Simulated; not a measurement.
Take ZnSiP2 in the chalcopyrite structure (space group I-42d, No. 122; a = 5.419 Å, c = 10.539 Å) as the base. Axes: x, y, z lie along a, b, c of the conventional cell.

The values are results of PBE, PAW, 420 eV (without spin-orbit coupling), not measurements.

Modification: the cell is compressed by 0.64 % along x with no lateral relaxation, atoms relaxed at fixed cell.

Predict the stress tensor and what it implies for the stiffness.

Stress of the strained cell less that of the base (GPa, compression positive):
```
   0.87    0.00    0.00
   0.00    0.37    0.00
   0.00    0.00    0.40
```

Then −Δσ_ii/ε with ε = -0.0064 gives relaxed-ion elastic constants: C11 ≈ 136 GPa, C12 ≈ 58 GPa and C13 ≈ 62 GPa.

No phonon test of stability was made.
